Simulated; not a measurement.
# Cs2AgBiBr6, element substitutions

Start from Cs$_{2}$AgBiBr$_{6}$ (space group Fm-3m, No. 225).

```xyz
10
Lattice="0.0000 5.5939 5.5939 5.5939 0.0000 5.5939 5.5939 5.5939 0.0000" Properties=species:S:1:pos:R:3 pbc="T T T"
Cs     2.7969     2.7969     2.7969
Cs     8.3908     8.3908     8.3908
Ag     5.5939     5.5939     5.5939
Bi     0.0000     0.0000     0.0000
Br     2.8407     5.5939     5.5939
Br     8.3471     5.5939     5.5939
Br     5.5939     2.8407     5.5939
Br     5.5939     8.3471     5.5939
Br     5.5939     5.5939     2.8407
Br     5.5939     5.5939     8.3471
```

Each row replaces one element on all its sites; cell and atoms are relaxed.

The values are results of PBEsol/PAW, no spin-orbit coupling, earlier PAW set, not measurements.

```tsv
change	band gap	volume per atom
base	1.10 eV	35.01 Å³
Ag → Cd	zero	36.69 Å³
Br → F	2.56 eV	20.24 Å³
Bi → Pb	zero	…
```

Problem. What belongs in the blanks?

Solution. 
- Bi → Pb, volume per atom: 34.39 Å³

With Bi present, leaving out spin-orbit coupling can change the band edges. Stability against distortions was not tested. As relaxed here, Cs2CdBiBr6 and Cs2AgPbBr6 are hypothetical phases, not in the database extracts checked. For Cs2AgBiF6 in this form, whether it has been made was not checked. No Hubbard U is applied, and correlation can decide whether such a compound is a metal. All final runs are without spin polarisation. An odd electron count without spin: Cs2CdBiBr6 and Cs2AgPbBr6.
